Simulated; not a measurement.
**Band offsets of MgSe against MgS**

Offsets in eV, MgSe less MgS, by the potential line-up in superlattices of n layers of MgS and m of MgSe; lattices are PBE's; HSE06 edges stand on the PBE line-up; where a layer carries a field, the mean of both interfaces. Materials are held in the type named, stable or not.

Levels used, each named beside its values: PBE (plane waves to 420 eV, PAW); HSE06 (plane waves to 420 eV, PAW). Geometries and values that name no level are of the first. Spin–orbit coupling is left out; PBE gaps are too small against experiment. HSE06 ran on meshes of its own (6×6×3, 5×3×3); its edges and gaps are taken over the mesh and over extra points off it, mostly where PBE has its edges.

```
type and plane        in-plane lattice  n/m  interfaces  ΔEv PBE  ΔEc PBE  ΔEv HSE06  ΔEc HSE06
--------------------  ----------------  ---  ----------  -------  -------  ---------  ---------
(1) wurtzite (0001)               MgSe  6/6       plain    +0.19        –      +0.24          –
(2) wurtzite (0001)                MgS  6/6       plain    +0.80        –      +0.89          –
(3) wurtzite (10-10)              MgSe  4/4       plain    +0.31        –      +0.38          –
(4) wurtzite (10-10)               MgS  4/4       plain      ___        –        ___          –
```

Q: What belongs in the gaps?

A: 
- (4) wurtzite (10-10), ΔEv PBE: +0.75
- (4) wurtzite (10-10), ΔEv HSE06: +0.84
